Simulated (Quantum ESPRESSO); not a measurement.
Input and output of a self-consistent single point for Ir (Fm-3m, 1 atom in the cell) (Quantum ESPRESSO).

Level of theory: PBE, PSlibrary PAW (PBE) pseudopotentials (plane waves; Quantum ESPRESSO 7.5).

The change in words: lattice scaled by 0.98. Reference geometry:
```
CELL_PARAMETERS angstrom
      0.00000     1.92000     1.92000
      1.92000     0.00000     1.92000
      1.92000     1.92000     0.00000
ATOMIC_POSITIONS crystal
  Ir 0.00000 0.00000 0.00000
```

Reference input (self-consistent single point, DFT, PBE, plane waves, PSlibrary PAW (PBE) pseudopotentials): ecutwfc = 35 Ry; ecutrho = 350 Ry; occupations = smearing; smearing = fd; degauss = 0.0073499 Ry; potentials = {Ir: Ir.pbe-n-kjpaw_psl.1.0.0.UPF}; K_POINTS = automatic 10 10 10 0 0 0; conv_thr = 1e-10 Ry. This run's input differs from it in these lines:

```diff
@@ -24,5 +24,5 @@
 CELL_PARAMETERS {bohr}
-   0.000000000     3.628274159     3.628274159
-   3.628274159     0.000000000     3.628274159
-   3.628274159     3.628274159     0.000000000
+   0.000000000     3.555708676     3.555708676
+   3.555708676     0.000000000     3.555708676
+   3.555708676     3.555708676     0.000000000
 ATOMIC_POSITIONS {crystal}
```

Output, abridged:

```
     Self-consistent Calculation

     iteration #  1     ecut=    35.00 Ry     beta= 0.70

     Threshold (ethr) on eigenvalues was too large:
     Diagonalizing with lowered threshold

     total energy              =    -721.53563582 Ry
     estimated scf accuracy    <       0.01089153 Ry

     iteration #  2     ecut=    35.00 Ry     beta= 0.70

     total energy              =    -721.53791619 Ry
     estimated scf accuracy    <       0.00087795 Ry

     iteration #  3     ecut=    35.00 Ry     beta= 0.70
     c_bands:  1 eigenvalues not converged

     total energy              =    -721.53811072 Ry
     estimated scf accuracy    <       0.00004906 Ry

   [... 4 blocks of this kind left out ...]

     iteration #  8     ecut=    35.00 Ry     beta= 0.70

     total energy              =    -721.53811878 Ry
     estimated scf accuracy    <          1.1E-10 Ry

     iteration #  9     ecut=    35.00 Ry     beta= 0.70
     End of self-consistent calculation

     the Fermi energy is    21.1682 ev

!    total energy              =    -721.53811878 Ry
     estimated scf accuracy    <          7.9E-12 Ry
     smearing contrib. (-TS)   =      -0.00218027 Ry
     internal energy E=F+TS    =    -721.53593852 Ry

     convergence has been achieved in   9 iterations

     Forces acting on atoms (cartesian axes, Ry/au):

     atom    1 type  1   force =     0.00000000    0.00000000    0.00000000

     Total force =     0.000000     Total SCF correction =     0.000000

          total   stress  (Ry/bohr**3)                   (kbar)     P=      364.52
   0.00247794  -0.00000000  -0.00000000          364.52       -0.00       -0.00
  -0.00000000   0.00247794  -0.00000000           -0.00      364.52       -0.00
  -0.00000000  -0.00000000   0.00247794           -0.00       -0.00      364.52

   JOB DONE.
```

The run converged in 9 iterations. Against the reference run the free energy goes up by 118 meV/atom and the pressure goes from 8.51 to 36.45 GPa.

The starting cell has typed, rounded lattice constants, without a prior relaxation at this level. For this run, on top of that: lattice scaled by 0.98. Spin-orbit coupling is off. Spin polarisation is off. With a pressure of about 36 GPa the cell is away from its equilibrium volume at this level.
